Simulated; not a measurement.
BN (zinc blende), cut as (110) film, 2 layers, bare; geometry relaxed with PBE. The relaxation kept the symmetry of its start, so a lower minimum of less symmetry isn't excluded. The in-plane lattice is held at the bulk value. The smallest surface cell admits no reconstruction. With PBE the gap on the k-mesh of the run is 4.48 eV. k-points: Γ-centred 7×10×1 mesh; occupations: Fermi-Dirac, 0.020 eV; spin polarisation not allowed. No spin-orbit coupling.

Q: What gap does HSE06 run with an electronic-structure code give on the same geometry and mesh?

A: 6.00 eV, wider by 1.51 eV.
